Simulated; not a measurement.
Start from PbSe in the rock salt structure (space group Fm-3m, No. 225; a = 6.2178 Å). Axes: x, y, z lie along the cube axes.

(Cell as relaxed with PBE.)

Levels (PAW): PBE (420 eV, scalar-relativistic without spin-orbit coupling); r2SCAN (500 eV, spin-orbit coupling left out).

Each level relaxes its own structure.

```json
[
 {"base": "volume per atom", "PBE": "30.05 Å³", "r2SCAN": "29.48 Å³"},
 {"base": "lattice parameter a", "PBE": "6.218 Å", "r2SCAN": "6.178 Å"},
 {"base": "band gap", "PBE": "0.43 eV", "r2SCAN": "0.67 eV"}
]
```

It is then changed as follows: the cell is compressed by 3.85 % along x with no lateral relaxation, atoms relaxed at fixed cell.

```tsv
quantity	PBE	r2SCAN
shortest interatomic distance	2.989 Å	2.970 Å
energy relative to the base (free energy F)	+19 meV/atom	+21 meV/atom
stress (xx, yy, zz, yz, xz, xy; compression positive)	(5.71, 0.48, 0.48, 0.00, 0.00, 0.00) GPa	(6.32, 0.51, 0.51, 0.00, 0.00, 0.00) GPa
valley order (the lowest conduction-band minima on the path, energy above the VBM, named in the base's zone)	L along [1-1-1] 0.27 eV; a point along [011], about 0.6 Å⁻¹ from Γ 1.13 eV	L along [1-1-1] 0.48 eV; a point along [011], about 0.6 Å⁻¹ from Γ 1.35 eV
```

PBE's shortest interatomic distance lies 0.019 Å above r2SCAN's (0.6 %); PBE's energy relative to the base lies 1.6 meV/atom below r2SCAN's; both order the valleys alike. Neither level is exact; r2SCAN is the comparison here, not a measurement.

Spin-orbit coupling, missing from the scalar runs, can matter with Pb. The cells carry an imposed strain or load. Stability against distortions was not tested. The small gap of PbSe under uniaxial strain ε_xx = −3.85 % changes with the level of theory: 0.27 eV with PBE and 0.48 eV with r2SCAN, both without spin-orbit coupling.
